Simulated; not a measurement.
Worked example: self-consistent single point of the (111) slab of BaF2 (cut from a parent of space group no. 225; 9 atoms in the cell) in the unnamed code.

Method of the run: PBE, PAW files (plane waves; the unnamed code).

```xyz
9
Lattice="4.3709 0.0000 0.0000 2.1855 3.7853 0.0000 0.0000 0.0000 22.9221" Properties=species:S:1:pos:R:3 pbc="T T T"
Ba     0.0000     0.0000     7.8922
Ba     2.1855     1.2618    11.4610
Ba     4.3709     2.5235    15.0299
F      4.3709     2.5235     7.0000
F      2.1855     1.2618     8.7844
F      0.0000     0.0000    10.5688
F      4.3709     2.5235    12.3532
F      2.1855     1.2618    14.1377
F      0.0000     0.0000    15.9221
```

Reference input (self-consistent single point, DFT, PBE, plane waves, PAW files): basis.ecutwfc = 420 eV; kpoints.mp_grid.grid = 6 6 1; hamiltonian.xc = pbe; hamiltonian.pseudopotentials = {kind: paw} (the program's default PAW files); scf.occupations.method = fermi_dirac; scf.occupations.width = 0.01 eV. This run's input differs from it in these lines:

Unnamed-code input:
```diff
@@ -16,3 +16,3 @@
 basis:
-  ecutwfc: 420.0 eV
+  ecutwfc: 630.0 eV
 kpoints:
```

The program printed (abridged):

```
SCF iter   1: F=—  HF=-22723.152229 eV  |F-HF|=—  |Δ(HF+E_count)|=         —  Δρ=6.98e-2  dr2=1.97e1  ethr=3.10e-3  ⟨swp⟩=11.3  Hψ=1848  notcnv=0
all-band conjugate gradients solve this SCF's bands
preconditioner: auto → Resta (q_TF=auto, 2.068 Å⁻¹)
SCF iter   2: F=—  HF=-22717.712783 eV  |F-HF|=—  |Δ(HF+E_count)|=    5.44e0  Δρ=4.00e-2  dr2=2.56e0  ethr=3.10e-3  ⟨swp⟩=4.0  Hψ=778  notcnv=0  defer=35
   [... lines left out ...]
SCF iter   7: F=—  HF=-22717.181125 eV  |F-HF|=—  |Δ(HF+E_count)|=   9.27e-5  Δρ=1.02e-4  dr2=3.59e-5  ethr=5.62e-7  ⟨swp⟩=2.0  Hψ=433  notcnv=0  defer=31
SCF iter   8: F=—  HF=-22717.181353 eV  |F-HF|=—  |Δ(HF+E_count)|=   2.28e-4  Δρ=4.51e-5  dr2=4.73e-6  ethr=4.99e-8  ⟨swp⟩=2.0  Hψ=519  notcnv=0  defer=31
SCF iter   9: F=—  HF=-22717.181352 eV  |F-HF|=—  |Δ(HF+E_count)|=   8.99e-7  Δρ=8.72e-6  dr2=3.24e-7  ethr=6.56e-9  ⟨swp⟩=2.0  Hψ=504  notcnv=0  defer=31
SCF iter  10: F=-22717.181352 eV  HF=-22717.181352 eV  |F-HF|=4.62e-9  |Δ(HF+E_count)|=   1.79e-8  Δρ=1.35e-6  dr2=4.78e-9  ethr=1.39e-10  ⟨swp⟩=20.1  Hψ=2061  notcnv=0
SCF 1 converged in 10 iterations: F = -22717.181352 eV  dr2 = 4.78e-9
Free energy (F): -22717.181352 eV
Internal energy: -22717.181352 eV  (E = F + TS)
E sigma→0 (E₀):  -22717.181352 eV
Fermi energy:    0.782170 eV
--- Forces (eV/Å), atoms counted from 1 ---
  atom   1  Ba     0.00000000    -0.00000000    -0.28702258
  atom   2  Ba     0.00000000     0.00000000     0.00000000
  atom   3  Ba    -0.00000000     0.00000000     0.28702258
  atom   4  F     -0.00000000     0.00000000     0.12717608
  atom   5  F      0.00000000    -0.00000000     0.08456187
  atom   6  F     -0.00000000     0.00000000    -0.09296218
  atom   7  F      0.00000000    -0.00000000     0.09296218
  atom   8  F      0.00000000     0.00000000    -0.08456187
  atom   9  F      0.00000000    -0.00000000    -0.12717608
--- Stress (GPa, compression-positive) ---
       -0.128362       0.000000       0.000000
        0.000000      -0.128362      -0.000000
        0.000000      -0.000000       0.264961
  P = ⅓ Tr σ = 0.0027 GPa (0.027 kbar)
  The stress holds the Pulay correction. Without it, at fixed plane waves, as pw.x and ABINIT print it: P = 0.0005 GPa
```

The run converged in 10 iterations. Against the reference run the free energy goes down by 2.8 meV/atom, the largest force stays at 0.287 eV/Å and the gap on the mesh stays at 6.288 eV.

The starting cell has typed, rounded lattice constants, without a prior relaxation at this level. The slab is cut from that crystal, and its faces are unrelaxed. Its lattice was rescaled by up to half a per cent. Spin polarisation is off, though cut faces can carry moments; a gap of a slab can lie between surface states.
